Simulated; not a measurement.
Step 7 of a relaxation of a melt-quenched model of amorphous silicon (Si$_{64}$). It is a model cell: composition and starting density were chosen by hand, and all elements were melted together.

```xyz
64
Lattice="10.9345 0.0000 0.0000 0.0000 10.9345 0.0000 0.0000 0.0000 10.9345" Properties=species:S:1:pos:R:3 pbc="T T T"
Si     2.4693    10.8236     8.6044
Si     4.9774     4.9944     0.3267
Si    10.2678     7.0100     9.4037
Si     8.6236    10.4088     5.2669
Si     5.7274     1.7156     9.7902
Si     5.7363     2.1229     1.2315
Si     6.9667     2.9652     5.3269
Si     3.6396     1.8078     4.0678
Si     3.3283    10.1920     1.4464
Si    10.9915     1.6062     0.3146
Si     5.1750     7.8963     6.9754
Si     2.6084     9.2491    10.3620
Si     8.6737     8.3827     6.3891
Si     4.9798     9.0148     3.7831
Si     7.3459     0.6964     2.0598
Si     4.7847     0.0283     5.0304
Si     7.9089     7.0983     9.7817
Si     7.0998     8.6222     8.1260
Si     6.4435     5.2457     9.4419
Si     4.6501     3.4689     5.4120
Si     0.4834     3.8962     4.7811
Si     7.5613     7.9178     1.0501
Si     2.6957     8.6619     3.1907
Si     5.6625     9.5116     1.6440
Si     3.0344     3.2172     7.1510
Si     7.5769     3.1792     9.1472
Si     6.9043     0.7590     4.4259
Si    10.7371     8.2920     7.5081
Si     9.1776     8.1760     2.7625
Si     3.8016     9.8353     6.8473
Si     7.8314     4.5629     3.8428
Si     0.5096     0.0996     5.3471
Si     3.1483     6.3960     2.4862
Si     2.3477     5.3919     7.8773
Si     0.2271     4.8773     8.9337
Si     4.4899     6.3213     8.5255
Si     9.7601     4.8283     1.2368
Si     3.3805     2.0430     9.2213
Si     9.7754     3.3834    10.2639
Si     9.7802     3.5068     3.1800
Si     3.5119     1.5892     1.7514
Si     6.1786    10.2412     9.6266
Si     9.6105     1.4018     2.2278
Si     1.4598     7.0524     6.2934
Si     8.5640     2.8281     7.0384
Si     4.6869     5.3003     3.9332
Si     7.9461    10.1306     0.2737
Si     9.7092     0.7451     6.8956
Si    10.3030    10.3397    10.6077
Si     6.1017     4.2839     2.2316
Si     2.0449     9.1672     5.4254
Si     1.2302     5.9313     3.7297
Si     2.1929     2.8898     0.2561
Si     5.8005     7.1471     4.8641
Si     0.0804    10.4750     8.3707
Si     5.1970     7.1795     1.1742
Si    10.1233    10.3754     3.4527
Si     4.6568     8.1963    10.0290
Si    10.2236     4.4483     6.8001
Si     1.7978     2.0785     5.3996
Si     0.5231     8.2819     0.0785
Si    10.8579     6.8144     1.8809
Si    10.2972     6.2904     5.4111
Si     8.1229     6.9316     4.4897
```

These are PBE, scalar-relativistic without spin-orbit coupling (plane waves to 420 eV, PAW) values and carry that method's errors. Sampling: one k-point at (1/4, 1/4, 1/4); Fermi-Dirac width 0.05 eV; no spin polarisation.

Problem. Give the forces on the atoms.

Solution. 
```csv
atom,Fx,Fy,Fz
Si1,-0.02,-0.02,0.02
Si2,0.00,0.08,0.07
Si3,-0.02,-0.03,0.02
Si4,0.01,0.02,-0.03
Si5,0.03,0.00,0.00
Si6,-0.04,-0.01,-0.01
Si7,0.02,-0.04,-0.05
Si8,0.02,0.01,0.00
Si9,0.04,-0.02,0.04
Si10,0.02,-0.01,0.03
Si11,0.01,-0.02,-0.02
Si12,-0.04,0.01,0.02
Si13,-0.03,0.06,0.02
Si14,-0.04,0.01,0.03
Si15,-0.07,-0.10,-0.05
Si16,0.00,-0.03,0.03
Si17,0.01,-0.01,0.03
Si18,0.01,-0.02,0.01
Si19,-0.02,-0.03,0.00
Si20,-0.01,-0.02,0.01
Si21,0.01,0.04,-0.03
Si22,0.02,-0.06,-0.05
Si23,0.06,0.04,-0.01
Si24,-0.07,0.10,-0.02
Si25,-0.03,0.02,-0.06
Si26,0.02,-0.02,-0.05
Si27,-0.04,0.02,0.03
Si28,-0.06,-0.04,-0.02
Si29,-0.01,-0.01,-0.02
Si30,-0.01,0.02,-0.01
Si31,0.00,0.04,-0.05
Si32,0.02,-0.03,-0.01
Si33,0.00,-0.05,-0.15
Si34,0.00,-0.03,0.06
Si35,0.05,0.00,-0.04
Si36,0.02,-0.04,0.00
Si37,0.00,-0.09,0.06
Si38,-0.03,-0.02,0.03
Si39,0.01,0.05,0.09
Si40,0.02,0.07,-0.05
Si41,0.04,-0.01,0.03
Si42,0.02,0.01,0.05
Si43,0.09,0.01,0.06
Si44,0.09,-0.10,-0.20
Si45,-0.01,0.05,0.00
Si46,0.02,-0.01,-0.05
Si47,-0.04,-0.02,0.01
Si48,-0.02,0.00,-0.03
Si49,0.02,-0.05,-0.02
Si50,-0.02,0.06,0.09
Si51,-0.02,0.11,0.01
Si52,-0.12,0.03,0.34
Si53,-0.07,0.02,-0.03
Si54,0.02,-0.01,0.00
Si55,0.06,0.01,-0.03
Si56,0.06,0.00,0.00
Si57,-0.02,0.00,-0.02
Si58,0.01,-0.01,0.02
Si59,0.02,-0.04,-0.05
Si60,0.01,0.07,-0.02
Si61,0.01,0.03,0.01
Si62,0.09,0.01,0.04
Si63,-0.15,0.02,0.01
Si64,0.05,-0.08,-0.08
```
(forces in eV/Å)
